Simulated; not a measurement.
Given:

```
CELL_PARAMETERS angstrom
      4.22716     0.05622     0.00000
      0.05622     4.22716     0.00000
      0.00000     0.00000     4.22716
ATOMIC_POSITIONS crystal
  Ba 0.00000 0.00000 0.00000
  Zr 0.50000 0.50000 0.50000
  O  0.50000 0.00000 0.50000
  O  0.00000 0.50000 0.50000
  O  0.50000 0.50000 0.00000
```

No spin polarisation.

Level of theory: PBE, PAW, cutoff 420 eV, spin-orbit coupling left out. k-mesh 8×8×8 (Γ-centred); smearing 0.05 eV (Fermi–Dirac).

**Question.** Predict the band gap and pressure.

**Answer.** Band gap: 3.07 eV
Pressure (mean of the normal stresses, compression positive): 0.04 GPa

The cells carry an imposed strain or load. No phonon test of stability was made. The cell was made from BaZrO3 in the cubic perovskite structure (space group Pm-3m, No. 221) by this change: tensor shear ε_xy = +1.33 %.
